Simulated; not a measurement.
Consider the energy change from cell B to cell A (3 H + Si put in, in a slab cell with four atoms a plane). Reaction: cell B + SiH4 (gas) → cell A + 1/2 H2 (gas). The sign is products less reactants.

Cell A: a slab of Ge (diamond, Fd-3m) cut along (100), 40 atoms, square cell of 8.15 Å (66.4 Å²), symmetry P1 within 0.02 Å, 11.2 Å thick under 16 Å of vacuum, in-plane vectors held at the crystal's; planes from bottom to top: H4 | Ge4H4 | Ge4 × 5 | Si2H6; added, foreign or displaced atoms, above the top plane and below the bottom plane and within the planes: SiGe2H3 bound through Ge to 2 Ge at 2.44 Å; SiGe2H3 bound through Ge to 2 Ge at 2.51 Å; eight times H bound to 1 Ge at 1.55 Å; spin state with PBE: no moments, k-point mesh 3×3×1.
```xyz
40
Lattice="8.1477 0.0000 0.0000 0.0000 8.1477 0.0000 0.0000 0.0000 26.9223" Properties=species:S:1:pos:R:3 pbc="T T T"
Ge    -0.0178    -0.2187     9.0036
Ge     0.0072     3.9200     9.0111
Ge     4.0795    -0.2250     9.0019
Ge     4.0607     3.9152     9.0114
Ge     2.0323     0.0985    10.3298
Ge     2.0341     4.2720    10.3629
Ge     6.1030     0.1733    10.3402
Ge     6.1071     4.3299    10.3097
Ge     2.0268     2.1685    11.6729
Ge     2.0347     6.2668    11.8647
Ge     6.0995     2.2656    11.6665
Ge     6.1085     6.3091    11.8355
Ge    -0.0083     2.0816    13.0516
Ge    -0.0127     6.2630    13.3101
Ge     4.0595     2.0859    13.0597
Ge     4.0838     6.2657    13.3109
Ge    -0.1515     0.2119    14.6892
Ge    -0.0984     4.0933    14.5877
Ge     4.2209     0.2129    14.6930
Ge     4.1957     4.1025    14.5998
Ge     2.0347     0.7551    15.7741
Ge     2.0497     3.2609    15.3853
Ge     6.1108     0.6560    16.3525
Ge     6.1238     3.2324    15.9555
H      0.0030     0.4797     7.6239
H     -0.0707     6.4105     8.7066
H      0.0436     4.5161     7.5839
H     -0.0020     2.3785     8.8215
H      4.0603     0.4632     7.6171
H      4.1273     6.4011     8.7181
H      4.0207     4.4992     7.5792
H      4.0722     2.3715     8.8342
Si     2.0261     8.5649    18.1575
H      3.2577     0.9971    18.7772
H      0.8181     1.0430    18.7791
H      1.9983     7.0915    18.4274
Si     6.1151     4.5354    17.9831
H      4.8948     4.2278    18.7950
H      7.3278     4.2248    18.8050
H      6.1183     6.0018    17.6655
```

Cell B: a slab of Ge (diamond, Fd-3m) cut along (100), 36 atoms, square cell of 8.15 Å (66.4 Å²), symmetry P1 within 0.02 Å, 11.3 Å thick under 15 Å of vacuum, in-plane vectors held at the crystal's; planes from bottom to top: H4 | Ge4H4 | Ge4 × 5 | SiH | H2; added, foreign or displaced atoms, above the top plane and below the bottom plane and within the planes: SiGe2H3 bound through Ge to 2 Ge at 2.49 Å; Ge2 bound through Ge to 2 Ge at 2.45 Å; eight times H bound to 1 Ge at 1.55 Å; spin state with PBE: net moment 0.5 μB a cell, k-point mesh 3×3×1.
```xyz
36
Lattice="8.1477 0.0000 0.0000 0.0000 8.1477 0.0000 0.0000 0.0000 26.5004" Properties=species:S:1:pos:R:3 pbc="T T T"
Ge     0.0118    -0.1121     8.9360
Ge     0.0028     4.0275     8.9592
Ge     4.0621    -0.1126     8.9356
Ge     4.0703     4.0283     8.9579
Ge     2.0373     0.2692    10.2845
Ge     2.0368     4.4276    10.2858
Ge     6.1106     0.2319    10.2559
Ge     6.1101     4.3941    10.2804
Ge     2.0391     2.3522    11.6290
Ge     2.0365     6.4200    11.7998
Ge     6.1126     2.3060    11.6109
Ge     6.1097     6.3852    11.7806
Ge    -0.0006     2.1945    13.0097
Ge    -0.0073     6.3720    13.2518
Ge     4.0787     2.1949    13.0107
Ge     4.0793     6.3727    13.2529
Ge    -0.1073     0.3146    14.6252
Ge     0.0424     4.2265    14.5619
Ge     4.1803     0.3155    14.6261
Ge     4.0211     4.2278    14.5648
Ge     2.0361     0.8696    15.7761
Ge     2.0313     3.4333    15.8251
Ge     6.1104     0.8050    16.2122
Ge     6.1055     3.2043    15.3429
H      0.0178     0.5993     7.5627
H      0.0628     6.5197     8.6245
H      0.0010     4.6121     7.5274
H      0.0226     2.4845     8.7823
H      4.0557     0.5978     7.5619
H      4.0123     6.5193     8.6245
H      4.0729     4.6151     7.5270
H      4.0497     2.4856     8.7800
Si     2.0408     0.1013    18.0529
H      3.2271     0.6316    18.7934
H      0.7915     0.5217    18.7596
H      2.1084     6.7523    18.0497
```

Reference: an isolated H2 molecule (singlet) in a box of 11 × 11 × 13 Å.

Reference: an isolated SiH4 molecule (singlet) in a box of 13 × 13 × 14 Å.

Computed with an electronic-structure code (plane waves, PAW), the program's default PAW set, cutoff 420 eV. The structures are at rest with PBE, within the held lattices. Neutral cells; Fermi-Dirac smearing of at most 0.05 eV in the solids, energies taken to zero width. Larger cells are relaxed from a start prepared with the learned potential CHGNet, on a coarser mesh till forces fall under 0.03 eV/Å, which some starts already meet. A dispersion term (D3(BJ), or D4 for r2SCAN) was computed beside these levels and is taken off wherever the name lacks it. Space groups of crystals are read within 0.01 Å. No zero-point or thermal terms. No structure search was made; lower ones may exist. Spin states are those reached from the starting moments, not proven ground states. Values are for these cell sizes.

What is the computed value (PBE)?

-0.71 eV, for cell B + SiH4 (gas) → cell A + 1/2 H2 (gas).

The program is an electronic-structure code.
